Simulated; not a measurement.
```
CELL_PARAMETERS angstrom
      2.74336     0.00000     0.00000
     -1.37168     2.37582     0.00000
      0.00000     0.00000    40.19696
ATOMIC_POSITIONS crystal
  Ir 0.00000 0.00000 0.00014
  Ir 0.66667 0.33333 0.05570
  Ir 0.33333 0.66667 0.11096
  Ir 0.00000 0.00000 0.16653
  Ir 0.33333 0.66667 0.22231
  Ir 0.00000 0.00000 0.27769
  Ir 0.33333 0.66667 0.33347
  Ir 0.00000 0.00000 0.38904
  Ir 0.66667 0.33333 0.44430
  Ir 0.33333 0.66667 0.49986
  Ir 0.66667 0.33333 0.55564
  Ir 0.33333 0.66667 0.61102
  Ir 0.66667 0.33333 0.66681
  Ir 0.33333 0.66667 0.72237
  Ir 0.00000 0.00000 0.77763
  Ir 0.66667 0.33333 0.83319
  Ir 0.00000 0.00000 0.88898
  Ir 0.66667 0.33333 0.94436
```

All values below come from PBE (plane waves to 420 eV, PAW). Scalar-relativistic, without spin–orbit coupling. Its k-point mesh 27×27×3, Fermi–Dirac width 0.1 eV.

Problem. Which polytype is this, and how does it compare with the cubic form?

Solution. Ir 18R (hcchhh), stacking ACBABABACBCBCBACAC, hexagonality 67 %, space group R-3m (a stacking that need not occur in nature); +51 meV/atom against 3C, layer spacing over a = 0.8140 (ideal 0.8165).
